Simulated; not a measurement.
**A computed series for BeS: alloy series**

Base system: BeS in the zinc blende structure (space group F-43m, No. 216).

BeS is modelled in the cubic space group F-43m (No. 216), the zinc blende structure, Pearson symbol cF8. Lattice parameters: a = b = c = 4.869 Å, α = β = γ = 90.00°. S on 4c sees 4 Be at 2.108 Å (tetrahedral). Be on 4a is surrounded by 4 S at 2.108 Å (tetrahedral). (Neighbours: up to the widest gap in distance over summed covalent radii, below 1.35, at either atom; cation-cation and far metal-metal contacts left out.)
(The calculation used a cell of 2 atoms; values per cell refer to that cell.)

The other end (x = 1) is BePd in the zinc blende structure (space group F-43m, No. 216; a hypothetical phase, not in the database extracts checked): 15.23 Å³/atom, gap zero; this end may not be an ambient phase.

Pd replaces a fraction x of S; each row is one arrangement (x, atoms in the cell, starting space group or random), fully relaxed.

Calculations: r2SCAN, PAW, 500 eV (scalar-relativistic without spin-orbit coupling).

Notes on the quantities. mixing energy: to 0.01 eV only: unlike meshes or grids; against an end that may be hypothetical; deviation of the volume from the linear: Vegard-type) interpolation.

```tsv
variant	mixing energy	shortest interatomic distance	deviation of the volume from the linear
base	–	2.108 Å	–
x(Pd) = 0.5, 4 atoms, P-4m2	+0.17 eV/atom	2.083 Å	+2.2 %
x(Pd) = 0.667, 6 atoms, Imm2	-0.02 eV/atom	2.104 Å	-15.0 %
x(Pd) = 0.667, 6 atoms, P3m1	+0.04 eV/atom	1.991 Å	-3.9 %
x(Pd) = 0.75, 8 atoms, Pmm2	___	2.034 Å	___
x(Pd) = 0.75, 8 atoms, I-42m	+0.15 eV/atom	2.034 Å	+1.7 %
```

Some entries are withheld; estimate them.


- x(Pd) = 0.75, 8 atoms, Pmm2, mixing energy: -0.01 eV/atom
- x(Pd) = 0.75, 8 atoms, Pmm2, deviation of the volume from the linear: -5.2 %

These are small ordered cells, not random alloys; other orderings at the same x differ. No phonon test of stability was made. All final runs are without spin polarisation. Under x(Pd) = 0.667, 6 atoms, P3m1 and x(Pd) = 0.75, 8 atoms, Pmm2 the cell changed shape so far that it is another structure. A zero or small gap of Be2PdS can be the functional's error rather than a property of the material.
